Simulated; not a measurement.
The reference is ZrO₂ in the fluorite structure (space group Fm-3m, No. 225).

```
CELL_PARAMETERS angstrom
      0.00000     2.53204     2.53204
      2.53204     0.00000     2.53204
      2.53204     2.53204     0.00000
ATOMIC_POSITIONS crystal
  Zr 0.00000 0.00000 0.00000
  O  0.25000 0.25000 0.25000
  O  0.75000 0.75000 0.75000
```

The other end (x = 1) is HfO2 in the fluorite structure (space group Fm-3m, No. 225): 10.69 Å³/atom, gap 3.69 eV; this end may not be an ambient phase.

Computed with an electronic-structure code, PBEsol, PAW, cutoff 420 eV, no spin-orbit coupling.

Before the change:

* **Band gap**: 3.33 eV

The change: Hf replaces 25.0 % of the Zr, ordered in a cell of 12 atoms (starting symmetry I4/mmm) and fully relaxed.

Starting cell:

```yaml
crystal:
  lattice:
    - [0.00000, -5.05903, 0.00000]
    - [0.00000, 0.00000, -5.05903]
    - [5.05903, 2.52951, 2.52951]
  atoms:
    - { symbol: Zr, position: [0.00000, 0.00000, 0.00000] }
    - { symbol: Zr, position: [0.50000, 0.50000, 0.00000] }
    - { symbol: Zr, position: [0.75000, 0.25000, 0.50000] }
    - { symbol: Hf, position: [0.25000, 0.75000, 0.50000] }
    - { symbol: O, position: [0.87500, 0.87500, 0.25000] }
    - { symbol: O, position: [0.37500, 0.37500, 0.25000] }
    - { symbol: O, position: [0.62500, 0.12500, 0.75000] }
    - { symbol: O, position: [0.12500, 0.62500, 0.75000] }
    - { symbol: O, position: [0.62500, 0.62500, 0.75000] }
    - { symbol: O, position: [0.12500, 0.12500, 0.75000] }
    - { symbol: O, position: [0.37500, 0.87500, 0.25000] }
    - { symbol: O, position: [0.87500, 0.37500, 0.25000] }
```

Task: Predict the new band gap, gap character, mean first-shell distances and deviation of the volume from the linear.

Result: The band gap goes up by 0.02 eV to 3.35 eV; the gap character (in this cell's own zone, which can be folded) comes out as indirect, M → Γ; the mean first-shell distances amounts to Zr–O 2.192 Å (end compound 2.193 Å), Hf–O 2.185 Å (end compound 2.184 Å); the deviation of the volume from the linear (Vegard-type) interpolation amounts to 0.0 %.

Each cell is one ordered arrangement of few atoms, which overstates ordering effects compared with a random alloy. Spin-orbit coupling, missing from the scalar runs, can matter with Hf. Whether these cells are dynamically stable was not tested. This is not the structure that ZrO2 has at room temperature and ambient pressure. This is not the structure that HfO2 has at room temperature and ambient pressure. Labels are those of the standard path for the cell's own space group.
